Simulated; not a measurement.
Reference: Li3P (P6_3/mmc), PBEsol, rigid bands (plane waves, PAW, scalar-relativistic); geometry: cell and atoms relaxed with PBEsol.

```
CELL_PARAMETERS angstrom
      4.20057     0.00000     0.00000
     -2.10028     3.63780     0.00000
      0.00000     0.00000     7.50665
ATOMIC_POSITIONS crystal
  Li 0.00000 0.00000 0.25000
  Li 0.00000 0.00000 0.75000
  Li 0.33333 0.66667 0.58413
  Li 0.66667 0.33333 0.41587
  Li 0.66667 0.33333 0.08413
  Li 0.33333 0.66667 0.91587
  P  0.33333 0.66667 0.25000
  P  0.66667 0.33333 0.75000
```

* **band gap**: 0.60 eV
* **electron conductivity mass**: 0.30 mₑ
* **Seebeck coefficient, n-type 1e19 cm⁻³**: -206 μV/K

**Question.** Replace P by As on the same sites and relax. What happens?

**Answer.** Li$_{3}$As (P6_3/mmc): volume per atom 14.3 to 15.7 Å³; band gap falls (0.60 eV to 0.55 eV); electron conductivity mass stays about the same (0.30 mₑ to 0.29 mₑ); Seebeck coefficient, n-type 1e19 cm⁻³ stays about the same (-206 μV/K to -203 μV/K).

**Question.** Swap Li for Na, keeping the structure type. How do these values move?

**Answer.** Na₃P (P6_3/mmc): volume per atom 14.3 to 23.0 Å³; band gap falls (0.60 eV to 0.44 eV); electron conductivity mass falls (0.30 mₑ to 0.097 mₑ); Seebeck coefficient, n-type 1e19 cm⁻³ falls in size (-206 μV/K to -65 μV/K).

Moves up to 5 % count as about the same. Masses are for dilute carriers at 300 K, harmonic means over directions unless an axis is named. Seebeck coefficients are for the stated density at 300 K, with one relaxation time for all states and whether or not that doping can be reached. Spin-orbit coupling is left out.

Formula and space group known from diffraction (Crystallography Open Database), not checked to be the room-temperature form: Li3As (P6_3/mmc), Li3P (P6_3/mmc), Na3P (P6_3/mmc).
